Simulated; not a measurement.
## 4H silicon carbide: the defect B on the Si site + 1 H

These are PBE, PAW (plane waves to 420 eV) values and carry that method's errors. Set-up: 96-site cell; 2×2×2 shifted k-points; start: the Si(k) site; H at the bond centre; energies good to tenths of an eV; flagged in the runs: a host whose relaxation on this sampling wasn't shown to rest.

Neighbours after relaxation, in Å: of the B atom: H 1.57, C 1.65, C 1.65, C 1.65; of the H atom: C 1.10, B 1.57.

Formation energies E_f are those of the neutral cell. Chemical conditions: C-rich (Δμ(Si) = -0.41 eV, Δμ(H) = -0.32 eV, Δμ(B) = -0.13 eV, bounded by CH4 molecule, B4C (Cm); only phases computed here count, gases as isolated molecules at 0 K); Si-rich (Δμ(Si) = 0.00 eV, Δμ(H) = -0.22 eV, Δμ(B) = -0.023 eV, bounded by CH4 molecule, B4C (Cm); only phases computed here count, gases as isolated molecules at 0 K). Reference phases: B: alpha boron, H: H2 molecule in a box, Si: silicon.

| charge | moment (μB) | largest move off a lattice site (Å) | E_f, C-rich (eV) | E_f, Si-rich (eV) |
|---|---|---|---|---|
| 0 | not spin-polarised | 0.52 | 1.64 | 1.84 |

Only this one site and start is given here, so it isn't shown to be the lowest arrangement of B and H.

Flagged in the runs: a host whose relaxation on this sampling wasn't shown to rest.
